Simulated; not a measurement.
# AlB2-type AlB2: elastic constant C66 by level of theory

No measured value is used here.

```tsv
level (code)	value (GPa)	cell (Å³/atom)
LDA	243	8.25
PBE	___	8.59
PBE-D3(BJ)	242	8.32
r²SCAN+rVV10	245	8.44
```

Problem. What belongs in the gaps?

Solution. 
- PBE, value (GPa): 227

PBE-D3(BJ): the dispersion coefficients are held fixed in the derivatives. Each level is taken at its own relaxed cell. Cutoffs differ between the levels. The program's density-functional and Hartree–Fock values are scalar-relativistic unless marked +SOC, with PAW data made under PBE.
